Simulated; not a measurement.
The parent structure is PtS2 in the CdI2 type structure (space group P-3m1, No. 164; a = 3.5595 Å, c = 4.3825 Å; layered; relaxed with 0.1 eV smearing). At this level of theory the layers are pulled much too close together: c is far shorter than in the real crystal, so the response to strain is that of this collapsed structure.

Level of theory: DFT with PBEsol-D3(BJ), PAW potentials and a 420 eV plane-wave cutoff, no spin-orbit coupling.

Strains are applied to the cell and any free atomic positions relax.

One change was made to it. Results:

The pressure (mean of the normal stresses, compression positive) goes from zero to 1.7 GPa; the largest internal atomic displacement comes out as 0.012 Å; the energy increases by 1.2 meV/atom.

Question: Which of these changes matches the shifts?
A) isotropic strain −3.00 %
B) isotropic strain +1.50 %
C) isotropic strain +2.00 %
D) isotropic strain +1.00 %
E) isotropic strain −0.50 %

Answer: E, isotropic strain −0.50 %. For comparison, the energy relative to the base in the other runs: isotropic strain +1.00 % gives +4.6 meV/atom; isotropic strain −3.00 % gives +48 meV/atom; isotropic strain +1.50 % gives +10 meV/atom; isotropic strain +2.00 % gives +18 meV/atom.

Whether these cells are dynamically stable was not tested. All final runs are without spin polarisation.
